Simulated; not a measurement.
Base system: Se (space group P3_121, No. 152; a = 4.0391 Å, c = 5.1204 Å; made of chains). Axes: x lies along a and z along c of the hexagonal cell.

One thing is altered: uniaxial stress, 0.5 GPa compression along z; all other stress components relax to zero.

Levels (PAW, earlier PAW set): PBEsol (420 eV, scalar-relativistic without spin-orbit coupling); HSE06+SOC (420 eV, noncollinear with spin-orbit coupling).

The geometry is relaxed with PBEsol.

```
Quantity           Value
---------------  -------
PBEsol band gap  0.47 eV
```

With HSE06+SOC at the same geometry, the band gap rises by 0.644 eV, from 0.47 eV to 1.12 eV.

Single points use the geometry relaxed with PBEsol. HSE06 gaps are upper bounds (no full band path). The spin-orbit shifts are approximate. Load acts through the strain it causes; cell and atoms are relaxed under it. Beyond what the load breaks, stability against distortions was not tested. No dispersion term is included in the PBEsol runs.
